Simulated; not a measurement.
Response to strain and stress in C

Start from C in the graphite type structure (space group P6_3/mmc, No. 194).

```
C
1.0
    2.46500     0.00000     0.00000
   -1.23250     2.13475     0.00000
    0.00000     0.00000     6.73046
C
4
Direct
  0.00000   0.00000   0.25000
  0.00000   0.00000   0.75000
  0.33333   0.66667   0.25000
  0.66667   0.33333   0.75000
```

Cartesian axes are those of the cell as printed.

Atoms relax in every strained cell; under biaxial strain the out-of-plane vector relaxes, under stress the whole cell.

All numbers come from PBE-D3(BJ) (PAW; 420 eV plane waves; no SOC).

Candidates:
(a) isotropic strain −5.16 %
(b) biaxial strain +2.26 %, plane normal [001]
(c) isotropic strain +1.91 %
(d) strain tensor (xx, yy, zz, yz, xz, xy) = (+0.95, −0.08, −0.92, +0.24, +1.35, −0.01) %

Before the change:

```
Property   Result
--------  -------
Pressure  0.0 GPa
```

Order them by pressure, highest first.

(a) isotropic strain −5.16 % (61.0 GPa), (d) strain tensor (xx, yy, zz, yz, xz, xy) = (+0.95, −0.08, −0.92, +0.24, +1.35, −0.01) % (-3.7 GPa), (c) isotropic strain +1.91 % (-14.8 GPa), (b) biaxial strain +2.26 %, plane normal [001] (-17.4 GPa)

Pressure here is the mean of the three normal stresses, which can differ widely in a layered crystal: in (a) they are 90.3 GPa within the layers and 2.4 GPa across them. Graphite is a semimetal, run here on a 15×15×5 k-mesh. Relaxations can't break the symmetry they start with, and stability was not tested. So far from ambient conditions the real material may have changed phase.
